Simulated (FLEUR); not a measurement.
## FLEUR run on SiC (P6_3mc, 4 atoms in the cell): self-consistent single point

Method: PBE, all-electron FLAPW (FLEUR), scalar-relativistic valence run with FLEUR.

Input:

Input of the input generator:

```
scf SiC
&input film=f /
5.7331687561 -0.0000001105 0.0000000000
-2.8665842823 4.9650698422 0.0000000000
0.0000000000 0.0000000000 9.4111497952
1.0
1.0 1.0 1.0

4
14 0.3333333333 0.6666666667 0.4996000000
14 0.6666666667 0.3333333333 0.9996000000
6 0.3333333333 0.6666666667 0.8754000000
6 0.6666666667 0.3333333333 0.3754000000

&comp jspins=1 /
&kpt div1=6 div2=6 div3=4 gamma=t /
&end /
```

```xml
<?xml version="1.0" encoding="UTF-8" standalone="no"?>
<fleurInput fleurInputVersion="0.39">
   <comment>
      scf SiC                                                                                             
   </comment>
   <calculationSetup>
      <cutoffs Kmax="4.6" Gmax="18.4" GmaxXC="18.4" numbands="0"/>
      <scfLoop itmax="60" minDistance="0.00001" maxIterBroyd="15" imix="Anderson" alpha="0.05" precondParam="0.0" spinf="2.0"/>
      <coreElectrons ctail="T" frcor="F" kcrel="0" coretail_lmax="0"/>
      <xcFunctional name="pbe" relativisticCorrections="F"/>
      <magnetism jspins="1"/>
      <soc l_soc="F" theta="0.0" phi="0.0" spav="F"/>
      <expertModes spex="0" secvar="F"/>
      <geometryOptimization l_f="T" forcealpha="1.0" forcemix="BFGS" epsdisp="0.00001" epsforce="0.00001"/>
      <ldaU l_linMix="F" mixParam="0.05" spinf="1.0"/>
   </calculationSetup>
   <cell>
      <bzIntegration valenceElectrons="16.0" mode="hist" fermiSmearingEnergy="0.0001">
         <kPointListSelection listName="default-1"/>
         <!-- k-points included here -->
         <xi:include xmlns:xi="http://www.w3.org/2001/XInclude" href="kpts.xml"> </xi:include>
      </bzIntegration>
      <!-- symmetry operations included here -->
      <xi:include xmlns:xi="http://www.w3.org/2001/XInclude" href="sym.xml"> </xi:include>
      <bulkLattice scale="1.0">
         <bravaisMatrix>
            <row-1>    5.7331687561000004    -0.0000001105000000     0.0000000000000000</row-1>
            <row-2>   -2.8665842822999998     4.9650698422000001     0.0000000000000000</row-2>
            <row-3>    0.0000000000000000     0.0000000000000000     9.4111497952000001</row-3>
         </bravaisMatrix>
      </bulkLattice>
   </cell>
   <atomSpecies>
      <species name="Silicon (Si)" element="Si" atomicNumber="14">
         <mtSphere radius="1.75" gridPoints="605" logIncrement="0.019"/>
         <atomicCutoffs lmax="8" lnonsphr="6"/>
         <electronConfig flipSpins="F">
            <coreConfig>(1s1/2) (2s1/2) (2p1/2) (2p3/2)</coreConfig>
            <valenceConfig>(3s1/2) (3p1/2) (3p3/2)</valenceConfig>
            <stateOccupation state="(3p1/2)" spinUp="0.3333333333333" spinDown="0.3333333333333"/>
            <stateOccupation state="(3p3/2)" spinUp="0.6666666666667" spinDown="0.6666666666667"/>
         </electronConfig>
         <energyParameters s="3" p="3" d="3" f="4"/>
      </species>
      <species name="Carbon (C)" element="C" atomicNumber="6">
         <mtSphere radius="1.52" gridPoints="527" logIncrement="0.02"/>
         <atomicCutoffs lmax="6" lnonsphr="4"/>
         <electronConfig flipSpins="F">
            <coreConfig>(1s1/2)</coreConfig>
            <valenceConfig>(2s1/2) (2p1/2) (2p3/2)</valenceConfig>
            <stateOccupation state="(2p1/2)" spinUp="0.3333333333333" spinDown="0.3333333333333"/>
            <stateOccupation state="(2p3/2)" spinUp="0.6666666666667" spinDown="0.6666666666667"/>
         </electronConfig>
         <energyParameters s="2" p="2" d="3" f="4"/>
      </species>
   </atomSpecies>
   <atomGroups>
      <atomGroup species="Silicon (Si)">
         <relPos label="                   1">1.000/3.000 -1.000/3.000 .4996000000</relPos>
         <relPos label="                   2">-1.000/3.000 1.000/3.000 -.0004000000</relPos>
         <force calculate="T" relaxXYZ="TTT"/>
      </atomGroup>
      <atomGroup species="Carbon (C)">
         <relPos label="                   3">1.000/3.000 -1.000/3.000 -.1246000000</relPos>
         <relPos label="                   4">-1.000/3.000 1.000/3.000 .3754000000</relPos>
         <force calculate="T" relaxXYZ="TTT"/>
      </atomGroup>
   </atomGroups>
   <output dos="F" band="F" slice="F">
      <checks vchk="F" cdinf="F"/>
      <bandDOS minEnergy="-.5*Htr" maxEnergy="0.5*Htr" sigma="0.015" storeEVData="T"/>
      <vacuumDOS vacdos="F" integ="F" star="F" nstars="0" locx1="0.0" locy1="0.0" locx2="0.0" locy2="0.0" nstm="0" tworkf="0.0"/>
      <unfoldingBand unfoldBand="F" supercellX="1" supercellY="1" supercellZ="1"/>
      <plotting iplot="0" polar="F">
         <plot TwoD="T" vec1="  1.0  0.0  0.0" vec2="  0.0  1.0  0.0" vec3="  0.0  0.0  1.0" zero="  0.0  0.0  0.0" file="plot"/>
      </plotting>
      <chargeDensitySlicing numkpt="0" minEigenval="0.0" maxEigenval="0.0" nnne="0" pallst="F"/>
      <specialOutput eonly="F"/>
      <magneticCircularDichroism mcd="F" energyLo="-10.0" energyUp="0.0"/>
   </output>
  <!-- We include the file relax.xml here to enable relaxations (see documentation) -->
  <xi:include xmlns:xi="http://www.w3.org/2001/XInclude" href="relax.xml"> <xi:fallback/> </xi:include>
</fleurInput>
```

The program printed (abridged):

```
      Welcome to FLEUR        (www.flapw.de)
      MaX-Release 8.1          (www.max-centre.eu)

 ========== k-point set info ==========
 Selected k-point list: default-1
 k-point list type: mesh
 6 x 6 x 4
 Number of k points: 21

 ------------Calculation Setup---------------------------
           1           3           7          21
 Number of basis functions:          458
 Iteration:     1   Distance:      25.30255922 me/bohr^3
 Iteration:     2   Distance:      22.63302318 me/bohr^3
 Iteration:     3   Distance:       8.30905993 me/bohr^3
 Iteration:     4   Distance:       4.91506489 me/bohr^3
 Iteration:     5   Distance:       1.05438666 me/bohr^3
 Iteration:     6   Distance:       0.20439573 me/bohr^3
   [... 4 lines left out ...]
 Iteration:    11   Distance:       0.00378472 me/bohr^3
 Iteration:    12   Distance:       0.00010704 me/bohr^3
 Iteration:    13   Distance:       0.00004924 me/bohr^3
 Iteration:    14   Distance:       0.00004110 me/bohr^3
 Iteration:    15   Distance:       0.00000894 me/bohr^3
 Reset of history

 Run finished successfully
 Stop message:
   Structural relaxation: new displacements generated

[file out, last iteration]
             iter=     16
          p o t e n t i a l   g e n e r a t o r
[...]
          integral of pseudo charge density inside the slab=        0.000000   0.000000
     coulomb potential in the interstitial region:
          density-coulomb potential integrals
          total density-coulomb potenti     -938.1634323021
          density-effective potential integrals for spin  1
          total density-effective poten   -1.0063021947E+03
          charge density-energy density integrals
          total charge density-energy d   -5.2806354487E+01
 Updated energy parameters for spin:           1
  Atom    1 3s branch from -4.52 to  2.53 htr. ; e_l = -0.1577
  Atom    1 3p branch from -2.89 to  2.98 htr. ; e_l = -0.0080
  Atom    1 3d branch from -9.99 to  3.02 htr. ; e_l =  0.1658
  Atom    1 4f branch from -9.99 to  6.23 htr. ; e_l =  0.3285
  Atom    2 2s branch from -9.32 to  1.83 htr. ; e_l = -0.1625
  Atom    2 2p branch from -9.99 to  1.76 htr. ; e_l =  0.0550
  Atom    2 3d branch from -9.99 to  5.49 htr. ; e_l =  0.2722
  Atom    2 4f branch from -9.99 to  9.20 htr. ; e_l =  0.4323
[...]
 fermi energy and band-weighting factors:
at   0.00000   0.00000   0.00000   k-weight:    0.006944
   13 eigenvalues :
   -0.222134   -0.085500    0.033860    0.313304    0.313304    0.358239    0.362472    0.362472
    0.551907    0.606217    0.616534    0.616534    0.660285
   [... 2 blocks of this kind left out ...]

[...]
FERMIE:
          first approx. to ef    (T=0)  :   0.362472 htr   (energy of the highest occ. eigenvalue)
          number of occ. states  (T=0)  :        168
          first approx. to seigv (T=0)  :   2.180993 htr
          sum of weights of occ. states :   8.000000
          sum of semicore charge        :   0.000000 e
FERHIS:  Fermi-Energy by histogram:
          bandgap                     :   0.080973 htr
          charge neutrality (T=0)     :   0.000000    (zero if the highest occ. eigenvalue is "entirely" occupied)
          no eigenvalues within 8 tkb of ef reverts to the t=0 k method.
          number of occ. states       :       168
          sum of the valence weights  :    8.000000
          entropy         :   0.000000 *kb htr/K =   0.00000 htr/K
          sum of val. single particle energies:         2.1809934334 htr
 Direct bandgap for spin            1 :   0.14920747850476979       Htr
 at k-point           10  with k-vector    0.0000000000000000       0.50000000000000000        0.0000000000000000
          valence density: spin= 1
[...]
     l-like charge
     atom     s        p        d        f        total
 -->  1    0.49516  0.63814  0.12747  0.01011    1.27281
 -->  2    0.85136  1.80029  0.01412  0.00113    2.66725
          total charge for spin  1=   16.000000
          interst. charge =       8.119862
          mt charge=              1.272815    2.667254
          total charge  =   16.000000
          z= 14.     r(1)=  0.181583E-04     dx= 0.019000     m.t.index= 605
               n    l     j    energy       weight
               1.   0.   0.5  -65.0260      2.0000
               2.   0.   0.5   -4.5319      2.0000
               2.   1.   0.5   -2.9322      2.0000
               2.   1.   1.5   -2.9085      4.0000
          atom type    1  (spin 1)
          kinetic energy=  0.285356513854E+03     sum of the eigenvalues= -0.156614178659E+03
          0.01303766  electrons lost from core.
          z=  6.     r(1)=  0.410266E-04     dx= 0.020000     m.t.index= 527
               n    l     j    energy       weight
               1.   0.   0.5   -9.3235      2.0000
          atom type    2  (spin 1)
          kinetic energy=  0.319081512558E+02     sum of the eigenvalues= -0.186470383981E+02
          0.00004334  electrons lost from core.
          total charge for spin  1=   40.000000
          interst. charge =       8.145575
          mt charge=             11.259775    4.667437
          total charge  =   40.000000
          zc=    40.000000     qfix=    1.000000
     t o t a l  e n e r g y
          sum of eigenvalues =              -348.3414406811
          density-coulomb potential int     -938.1634323021
          density-effective potential i    -1006.3021947354
          charge density-ex.-corr.energ      -52.8063544868
          el.-nucl. inter. diff. m.t.        678.3335762157
          Madelung term for atom type:       -21.9269698353
          el.-nucl. inter. diff. m.t.         85.8339083253
          Madelung term for atom type:        -6.2807475996
 ---->    total energy=                     -656.3025185594 htr
 ---->    (input%tkb*entropy) TS=              0.0000000000 htr
 ---->    free energy=                      -656.3025185594 htr
      extrapolation for T->0
 ---->    total electron energy=            -656.3025185594 htr
 ***** TOTAL FORCES ON ATOMS *****
 TOTAL FORCE FOR ATOM TYPE=  1  X=  2.867   Y= -1.655   Z=  4.702
                       FX_TOT= 0.000000 FY_TOT= 0.000000 FZ_TOT= 0.000050
 TOTAL FORCE FOR ATOM TYPE=  2  X=  2.867   Y= -1.655   Z= -1.173
                       FX_TOT= 0.000000 FY_TOT= 0.000000 FZ_TOT=-0.000055
```

The run converged in 15 iterations. FLEUR gives forces in its relaxation mode, with a further iteration, so its stop message speaks of a relaxation.

The starting cell comes from a database of computed structures (which also holds hypothetical and non-ambient phases and stackings), without a prior relaxation at this level. Its lattice was rescaled by a random factor within 2.5 % of one. Values depend on the basis (sphere radii, cutoffs, local orbitals), which need not be converged.

Cost on one core of a shared machine: roughly 2 min.
